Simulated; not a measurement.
# GaP: biaxial strain −2.56 %, plane normal [001], relaxed out of plane

Start from GaP in the zinc blende structure (space group F-43m, No. 216; a = 5.506 Å). Axes: x, y, z lie along the cube axes.

Modification: biaxial strain −2.56 %, plane normal [001], relaxed out of plane (Cartesian); in-plane vectors clamped, the third vector and the atoms free.

Method: PBE, no SOC. Γ-centred 10×10×10 mesh, Fermi–Dirac width 0.05 eV.

- Volume per atom: 20.23 Å³ (base 20.87 Å³)
- Space group: I-4m2 (No. 119) (base F-43m (No. 216))
- Shortest interatomic distance: 2.361 Å (base 2.384 Å)
- Energy relative to the base (free energy F): +12 meV/atom
- Band gap: 1.37 eV (base 1.58 eV)
- Gap character: indirect, Γ → Γ–X (87 % along) (base direct at Γ)
- Electron mass: 0.99 mₑ along k, 0.23 mₑ across (off the special points) (base 0.10 mₑ (at Γ))
- Valence-band top at Γ (three highest levels, from the VBM): 0.00, 0.00, -0.29 eV (base 0.00, 0.00, 0.00 eV)
- Valley order (the lowest conduction-band minima on the path, energy above the VBM, named in the base's zone): a point along [010], about 1.0 Å⁻¹ from Γ 1.37 eV; L along [111] 1.53 eV; Γ 1.72 eV; a point along [001], about 1.0 Å⁻¹ from Γ 1.77 eV (base Γ 1.58 eV; L along ⟨111⟩ 1.58 eV; a point along ⟨100⟩, about 1.0 Å⁻¹ from Γ 1.64 eV)
- Out-of-plane strain: +2.12 %
- Ratio −ε⊥/ε∥: 0.83
- Mean in-plane stress (compression positive): +3.7 GPa

Final structure (turned so that z lies along the plane normal):

```yaml
crystal:
  lattice:
    - [3.79368, 0.00000, 0.00000]
    - [0.00000, 3.79368, 0.00000]
    - [1.89684, -1.89684, 2.81152]
  atoms:
    - { symbol: P, position: [0.25000, 0.25000, 0.50000] }
    - { symbol: Ga, position: [0.00000, 0.00000, 0.00000] }
```

Cost of the whole job for the changed cell (relaxation, final SCF and bands): about 24 core-seconds (a rough figure).

Effective masses come from finite differences of ±0.01 Å⁻¹. Along k means along the line from Γ to the band edge. No phonon test of stability was made. The real GaP has an indirect gap at ambient pressure; PBE orders its close-lying valleys differently. k-point labels follow each cell's own Brillouin zone.
